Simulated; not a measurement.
Subject: the surface energy of the Y(0001) slab, the mean of its two faces. Reaction: 9 Y (hcp) → cell A.

Cell A: a slab of Y (hcp, P6₃/mmc) cut along (0001), 9 atoms, hexagonal cell of 3.65 Å (11.6 Å²), symmetry P-6m2, 22.7 Å thick under 16 Å of vacuum, in-plane vectors held at the crystal's; planes from bottom to top: Y × 9; all atoms within 0.5 Å of the crystal's sites, so no reconstruction; spin state with PBE: run without spin, k-point mesh 15×15×1.
```xyz
9
Lattice="3.6525 0.0000 0.0000 1.8263 3.1632 0.0000 0.0000 0.0000 38.2046" Properties=species:S:1:pos:R:3 pbc="T T T"
Y      0.0000     0.0000     7.7595
Y      3.6525     2.1088    10.5315
Y      0.0000     0.0000    13.4017
Y      3.6525     2.1088    16.2501
Y      0.0000     0.0000    19.1023
Y      3.6525     2.1088    21.9545
Y      0.0000     0.0000    24.8029
Y      3.6525     2.1088    27.6731
Y      0.0000     0.0000    30.4451
```

Reference: Y (hcp, P6₃/mmc), 2 atoms in the cell, a perfect crystal on lattice vectors that match the other cells', k-point mesh 15×15×8 on the run's own vectors.

Computed with an electronic-structure code (plane waves, PAW), its PAW set soft_1, cutoff 420 eV, 500 eV for r2SCAN. The structures are at rest with PBE, within the held lattices; other levels are single points on them. Neutral cells; Fermi-Dirac smearing of at most 0.10 eV in the solids, energies taken to zero width. The lattices are those relaxed with PBE, so at other levels the solids can be strained, which adds to the spread. A dispersion term (D3(BJ), or D4 for r2SCAN) was computed beside these levels and is taken off wherever the name lacks it. Nuclei at rest; no vibrational terms. The structures are the rest points that the relaxations reached, not proven lowest. Values are for these cell sizes.

### Question
Estimate the value that r2SCAN returns for this input.

### Answer
1.10 J/m², for 9 Y (hcp) → cell A.

### Question
How does the value move with the functional?

### Answer
| Functional | value (J/m²) | less r2SCAN |
|---|---|---|
| PBE | 1.00 | -0.10 |

The levels span 0.10 J/m², from PBE (1.00) to r2SCAN (1.10).

The program is a code for electronic structure.
